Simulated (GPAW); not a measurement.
## Short convergence ladders for AlSb (R3m, 2 atoms in the cell)

```
AlSb
1.0
    0.00000     3.06079     3.06079
    3.06079     0.00000     3.06079
    3.06079     3.06079     0.00000
Al Sb
1 1
Direct
  0.00472   0.00472   0.00472
  0.25000   0.25000   0.25000
```

Base method: PBE, GPAW PAW datasets PBE (gpaw-data 1.0.1) (plane waves; GPAW 25.7.0).

Base settings: mode = pw; ecut = 600 eV; xc = PBE; kpts = 4 4 4; mesh shift (steps) = 0 0 0; occupations.name = fermi-dirac; occupations.width = 0.01 eV; nbands = -6; convergence.bands = -4; symmetry.symmorphic = false.

**The width of Fermi-Dirac smearing**

The mesh stays at the base's, so the ladder's end is converged at best in this setting alone.

Only quantities that move along the ladder and can be compared are tabulated.

```tsv
occupations.width	free energy less the last step's (meV/atom)	pressure (GPa)	largest difference of a force vector from the last step's (eV/Å)
1 eV	-537.99	6.05	0.116
0.5 eV	-70.99	3.50	0.064
0.2 eV	-1.81	2.99	0.015
0.1 eV	-0.04	2.99	0.005
0.02 eV	0.00	2.97	0.000
```

Widest occupations.width that holds the pressure within 0.1 GPa of the last step, with all finer ones: 0.2 eV; the step before is off by 0.53 GPa.

Widest occupations.width that holds the forces within 0.02 eV/Å of the last step, with all finer ones: 0.2 eV; the step before is off by 0.064 eV/Å.

Widest occupations.width that holds the free energy within 5 meV/atom of the last step, with all finer ones: 0.2 eV; the step before is off by 71 meV/atom.

**The setting conv density**

Moved along: convergence.energy, convergence.eigenstates.

The mesh stays at the base's, so the ladder's end is converged at best in this setting alone.

Only quantities that move along the ladder and can be compared are tabulated.

```csv
convergence.density,pressure (GPa),largest difference of a force vector from the last step's (eV/Å)
0.01 e/electron,1.77,0.012
0.001 e/electron,2.93,0.002
0.0001 e/electron,2.97,0.002
1e-06 e/electron,2.98,0.000
1e-07 e/electron,2.98,0.000
```

Coarsest convergence.density that holds the pressure within 1 GPa of the last step, with all finer ones: 0.001 e/electron; the step before is off by 1.2 GPa.

Coarsest convergence.density that holds the forces within 0.01 eV/Å of the last step, with all finer ones: 0.001 e/electron; the step before is off by 0.012 eV/Å.

On the base run: the starting cell has typed, rounded lattice constants, without a prior relaxation at this level. Its lattice was rescaled by up to half a per cent. One atom was moved a little off its site on purpose.
